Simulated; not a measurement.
```xyz
24
Lattice="3.2825 0.0000 0.0000 -1.6413 2.8427 0.0000 0.0000 0.0000 30.2587" Properties=species:S:1:pos:R:3 pbc="T T T"
Al     0.0000     1.8952    -0.0624
N      0.0000     1.8952     1.8495
Al     1.6413     0.9476     2.3854
N      1.6413     0.9476     4.2955
Al     0.0000     1.8952     4.8311
N      0.0000     1.8952     6.7412
Al     1.6413     0.9476     7.2769
N      1.6413     0.9476     9.1870
Al     0.0000     1.8952     9.7227
N      0.0000     1.8952    11.6328
Al     1.6413     0.9476    12.1681
N      1.6413     0.9476    14.0855
Ga     0.0000     1.8952    14.6962
N      0.0000     1.8952    16.6893
Ga     1.6413     0.9476    17.2901
N      1.6413     0.9476    19.2841
Ga     0.0000     1.8952    19.8852
N      0.0000     1.8952    21.8793
Ga     1.6413     0.9476    22.4803
N      1.6413     0.9476    24.4745
Ga     0.0000     1.8952    25.0751
N      0.0000     1.8952    27.0694
Ga     1.6413     0.9476    27.6727
N      1.6413     0.9476    29.6684
```

Levels used, each named beside its values: PBE (plane waves to 420 eV, PAW); HSE06 (plane waves to 420 eV, PAW); HSE06 with spin-orbit coupling (plane waves to 420 eV, PAW). Geometries and values that name no level are of the first. Values not marked SOC have no spin–orbit coupling; PBE gaps are too small against experiment. Its k-point mesh 9×9×1, Fermi–Dirac width 0.01 eV. HSE06 ran on meshes of its own (6×6×1, 9×9×4); its edges and gaps are taken over the mesh and over extra points off it, mostly where PBE has its edges.

**Question.** This cell holds two materials in layers. Name them, and give its gap and band alignment.

**Answer.** A (0001) superlattice of 6 layers of AlN and 6 of GaN (both in the wurtzite type), in-plane lattice that of GaN strained by +2 %; the cell holds Al6N12Ga6. Offsets are the edge of GaN less that of AlN.
The strain of bulk AlN held on this lattice, in plane and along the normal is +4.87 %, then -3.18 % and the strain of bulk GaN held on this lattice, in plane and along the normal is +2.00 %, then -0.89 %. The PBE gap of the superlattice over the mesh and listed points off it is 1.78 eV. The slope of the mean potential energy in AlN comes out as +6.5 MV/cm × e and the slope of the mean potential energy in GaN is -5.4 MV/cm × e. The HSE06 gap of the superlattice over the mesh and listed points off it is 2.94 eV and the HSE06+SOC gap of the superlattice over the mesh and listed points off it is 2.93 eV. The valence offset, GaN less AlN (PBE) comes out as +0.05 eV. The conduction offset, GaN less AlN (PBE) is -1.58 eV and the valence offset, GaN less AlN (HSE06 edges on the PBE line-up) is +0.14 eV. The conduction offset, GaN less AlN (HSE06 edges on the PBE line-up) comes out as -1.58 eV. The alignment (HSE06 edges on the PBE line-up) is type I (straddling).
